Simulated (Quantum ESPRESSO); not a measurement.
σyy against uniaxial strain in bcc Mo (space group 229): C12 (Quantum ESPRESSO, PBE)

```yaml
crystal:
  lattice:
    - [-1.55602, 1.57971, 1.57971]
    - [1.55602, -1.57971, 1.57971]
    - [1.55602, 1.57971, -1.57971]
  atoms:
    - { symbol: Mo, position: [0.00000, 0.00000, 0.00000] }
```

Method of the run: PBE, GBRV 1.5 ultrasoft (PBE) pseudopotentials (plane waves; Quantum ESPRESSO 7.5). Settings: ecutwfc = 52 Ry; ecutrho = 416 Ry; occupations = smearing; smearing = fd; degauss = 0.0036749 Ry; potentials = {Mo: mo_pbe_v1.uspp.F.UPF}; K_POINTS = automatic 38 38 38 0 0 0; conv_thr = 1e-10 Ry; mixing_beta = 0.3. The cell above is the first row's. The rows stretch one cube axis (x) by the strain ε and hold the other two. Stress is positive in tension. In all rows the k mesh is held.

```
ε (%)  σyy (GPa)
-----  ---------
-1.5       -2.26
-1.0       -1.41
-0.5       -0.59
0.0         0.20
0.5         0.98
1.0         1.73
1.5         2.46
2.0            ?
```

Taking a parabola for σyy over the 7 complete rows: Least squares gives σyy = 0.205 + 1.5721·ε - 0.0462·ε². Residuals (row less fit): -0.003, 0.003, 0.003, -0.005, 0.000, -0.001, 0.001; standard error 0.004 (degrees of freedom: 4). The slope at ε = 0, 1.5721 GPa per cent, gives C12 ≈ 100 × 1.5721 = 157 GPa, for the static lattice.

Task: Predict the withheld σyy at ε = 2.0 from the fit, and compare with the calculation.

Result: σyy = 0.205 + 1.5721 × 2.0 - 0.0462 × 2.0² = 3.164 GPa. The calculation gives 3.17 GPa, 0.006 GPa above the prediction (0.1 % of the range of σyy in the table). The row lies outside the fitted rows, so this is an extrapolation. From the scatter of the fitted rows alone, a prediction at this place has a standard error of 0.007 GPa, so the miss is 0.9 times that.

Carrying the step between the two nearest rows on in a straight line would have given 3.19, off by 0.02; series whose last step already gives the withheld value aren't shown. The reference cell has the volume at which an earlier scan in this program and functional put its minimum by a fit. The unstrained cell stands at a pressure of -0.20 GPa, and the constants belong to that pressure. Spin polarisation is off. Without a gap such slopes are sensitive to mesh and smearing. Cutoffs and mesh are single choices, not tested for convergence of this quantity. Series with a scatter that would blur these digits, or in which a gap closes, are not shown. Strain series were run only where this level's volume lies within 10 % of a first guess from the measured size.
